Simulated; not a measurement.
## (BaO)n/(AgCl)m (001) superlattices, rock salt type

Atoms and period relaxed at a fixed in-plane lattice; gaps on the mesh and listed points. Materials are held in the type named, stable or not.

The numbers are results of PBE (plane waves to 420 eV, PAW), not measurements. Spin–orbit coupling is left out; PBE gaps are too small against experiment.

```tsv
n/m	in-plane lattice	period (Å)	PBE gap (eV)
3/5	BaO	22.82	0.61
3/7	BaO	___	0.66
6/4	BaO	28.23	0.86
6/6	BaO	33.94	0.77
8/4	BaO	33.80	0.88
```

**Question.** Complete the blanks.

**Answer.** 
- 3/7, period (Å): 28.47
